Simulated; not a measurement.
The structure below was relaxed with DFT with PBEsol, PAW potentials and a 420 eV plane-wave cutoff, no spin-orbit coupling, at pressure 30 GPa.

Space group P4mm (No. 99); a = b = 3.7631 Å, c = 3.7692 Å, α = β = γ = 90.00°

```csv
atom,site,symmetry,x,y,z
Ti,1b,4mm,0.5000,0.5000,0.4300
Pb,1a,4mm,0.0000,0.0000,0.9311
O,1b,4mm,0.5000,0.5000,0.9202
O,2c,2mm.,0.0000,0.5000,0.4124
```

Q: Write out a cell with all atoms.

A: 
```xyz
5
Lattice="3.7631 0.0000 0.0000 0.0000 3.7631 0.0000 0.0000 0.0000 3.7692" Properties=species:S:1:pos:R:3 pbc="T T T"
Ti     1.8816     1.8816     1.6206
Pb     0.0000     0.0000     3.5096
O      1.8816     1.8816     3.4684
O      1.8816     0.0000     1.5543
O      0.0000     1.8816     1.5543
```
This is the conventional cell.

Load acts through the strain it causes; cell and atoms are relaxed under it. Whether these cells are dynamically stable was not tested. Competing high-pressure phases were not computed. All final runs are without spin polarisation. The cell was made from PbTiO₃ (space group P4mm, No. 99) by this change: pressure 30 GPa.
